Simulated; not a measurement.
Base system: TeO2 (space group P4_12_12, No. 92; a = b = 4.837 Å, c = 7.469 Å).

Level of theory: PBEsol, scalar-relativistic without spin-orbit coupling, earlier PAW set.

One change was made to it. Results:

The density rises by 0.496 g/cm³, from 6.07 g/cm³ to 6.56 g/cm³; the shortest interatomic distance rises by 0.011 Å (1.910 Å → 1.921 Å).

Problem. Which change produced these results?
(A) pressure 2.1 GPa
(B) pressure 4.5 GPa
(C) pressure 30 GPa

Solution. B, pressure 4.5 GPa. For comparison, the density in the other runs: pressure 2.1 GPa gives 6.33 g/cm³; pressure 30 GPa gives 8.31 g/cm³.

From pressure 30 GPa on, the axis ratios lie over 15 % from the base's, so the cell there is far from its starting form. Load acts through the strain it causes; cell and atoms are relaxed under it. Whether these cells are dynamically stable was not tested. Competing high-pressure phases were not computed. The cells at 2.1 GPa and 4.5 GPa kept the tetragonal symmetry of their start, while the one at 30 GPa is orthorhombic (P2_12_12_1). Real TeO2 already turns orthorhombic below 2.1 GPa, so the pressure at which this series leaves the tetragonal form is no transition pressure.
